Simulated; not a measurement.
Start from BN in the h-BN type structure (space group P6_3/mmc, No. 194; layered, stacked along the Cartesian z axis).

```xyz
4
Lattice="2.5064 0.0000 0.0000 -1.2532 2.1706 0.0000 0.0000 0.0000 6.6138" Properties=species:S:1:pos:R:3 pbc="T T T"
B      0.0000     1.4471     1.6535
B      1.2532     0.7235     4.9604
N      0.0000     1.4471     4.9604
N      1.2532     0.7235     1.6535
```

Cartesian axes are those of the cell as printed.

The values are results of an electronic-structure code, PBE-D3(BJ), PAW, cutoff 420 eV, spin-orbit coupling left out, not measurements.

For the base:

The smallest direct gap is 4.64 eV and the gap character is indirect, k = (0.267, 1/3, 0) in the run's primitive reciprocal basis → M.

It is then changed as follows: biaxial strain +1.16 %, plane normal [001], relaxed out of plane (Cartesian); in-plane vectors clamped, the third vector and the atoms free.

Estimate the effect on the out-of-plane strain, smallest direct gap and gap character.

The out-of-plane strain comes out as +0.11 %, so small that its sign is not firm at this cutoff; the smallest direct gap shrinks by 0.09 eV, from 4.64 eV to 4.55 eV; the gap character stays the same: indirect, from the same k-point near K to M.

Semilocal Kohn–Sham gaps tend to fall short of experiment. Whether these cells are dynamically stable was not tested.
